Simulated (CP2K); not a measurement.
Several settings converged on a (100) slab of ZnS (cut from a parent of space group no. 186; 8 atoms in the cell)

```xyz
8
Lattice="3.8009 0.0000 0.0000 0.0000 6.2287 0.0000 0.0000 0.0000 18.3889" Properties=species:S:1:pos:R:3 pbc="T T T"
Zn     0.9502     6.2287     7.0000
Zn     2.8507     3.1143     8.0972
S      0.9502     2.3358     7.0000
S      2.8507     5.4501     8.0972
Zn     2.8507     6.2287    10.2917
Zn     0.9502     3.1143    11.3889
S      2.8507     2.3358    10.2917
S      0.9502     5.4501    11.3889
```

Base method: PBEsol, GPW, DZVP-MOLOPT-SR-GTH basis, GTH-PBE potentials (GTH_POTENTIALS) in CP2K 2026.2.

Base settings: CUTOFF = 600 Ry; REL_CUTOFF = 50 Ry; SMEAR/METHOD = FERMI_DIRAC; ELECTRONIC_TEMPERATURE = 232.09 K; KPOINTS/SCHEME = MONKHORST-PACK 3 2 1; GAMMA_CENTERED = T; XC_FUNCTIONAL = PBE:PBESOL; Zn/BASIS_SET = DZVP-MOLOPT-SR-GTH-q12; Zn/POTENTIAL = GTH-PBE-q12; S/BASIS_SET = DZVP-MOLOPT-SR-GTH-q6.

Core times come from one kind of shared machine, to one figure; runs under 30 s give none.

**The vacuum**

The mesh stays at the base's, so the ladder's end is converged at best in this setting alone.

Only quantities that move along the ladder and can be compared are tabulated; forces are left out, as grid noise moves with the cell; the gap is left out on so coarse a mesh.

| vacuum between outermost atoms (Å) | free energy less the last step's (meV/atom) | core time / last (rough) |
|---|---|---|
| 3.0 | -118.55 | 0.3 |
| 4.0 | -16.03 | 0.2 |
| 5.0 | -2.57 | 0.2 |
| 7.0 | -0.17 | 0.3 |
| 10.0 | 0.25 | 0.3 |
| 14.0 | 0.24 | 0.6 |
| 30.0 | 0.00 | 1 |

Smallest vacuum between outermost atoms (Å) that holds the free energy within 5 meV/atom of the last step, with all finer ones: 5.0, at about 0.2 of the last step's time; the step before is off by 16 meV/atom.

**The k-point mesh**

Moved along: GAMMA_CENTERED.

Only quantities that move along the ladder and can be compared are tabulated.

```csv
KPOINTS/SCHEME,free energy less the last step's (meV/atom),largest difference of a force vector from the last step's (eV/Å)
MONKHORST-PACK 2 1 1,44.72,0.247
MONKHORST-PACK 3 2 1,24.17,0.037
MONKHORST-PACK 4 2 1,5.52,0.021
MONKHORST-PACK 5 3 1,2.01,0.004
MONKHORST-PACK 7 5 1,0.16,0.001
MONKHORST-PACK 10 6 1,0.01,0.000
MONKHORST-PACK 16 10 1,0.00,0.000
```

Coarsest KPOINTS/SCHEME that holds the forces within 0.02 eV/Å of the last step, with all finer ones: MONKHORST-PACK 5 3 1; the step before is off by 0.021 eV/Å.

Coarsest KPOINTS/SCHEME that holds the free energy within 0.5 meV/atom of the last step, with all finer ones: MONKHORST-PACK 7 5 1; the step before is off by 2.0 meV/atom.

**The cutoff of the density grid**

The mesh stays at the base's, so the ladder's end is converged at best in this setting alone.

Only quantities that move along the ladder and can be compared are tabulated; the gap is left out on so coarse a mesh.

```csv
CUTOFF,free energy less the last step's (meV/atom),largest difference of a force vector from the last step's (eV/Å),core time / last (rough)
510 Ry,-0.29,0.086,0.4
600 Ry,0.88,0.076,0.4
720 Ry,0.24,0.055,0.6
1200 Ry,0.00,0.000,1
```

Coarsest CUTOFF that holds the forces within 0.02 eV/Å: not settled: the last two steps still differ by 0.055 eV/Å, over half the tolerance, so the ladder does not show it.

Coarsest CUTOFF that holds the free energy within 0.5 meV/atom of the last step, with all finer ones: 720 Ry; the step before is off by 0.88 meV/atom.

On the base run: the starting cell has typed, rounded lattice constants, without a prior relaxation at this level. The slab is cut from that crystal, and its faces are unrelaxed. Its lattice was rescaled by up to half a per cent. Spin polarisation is off, though cut faces can carry moments; a gap of a slab can lie between surface states. Values carry the incompleteness of an atom-centred basis. The potentials were made for another functional than the one used. In the base run, forces exceed 1 eV/Å.

Left out of this page: 3 runs of the series unsound by tests on forces, stress, charge or solver warnings.
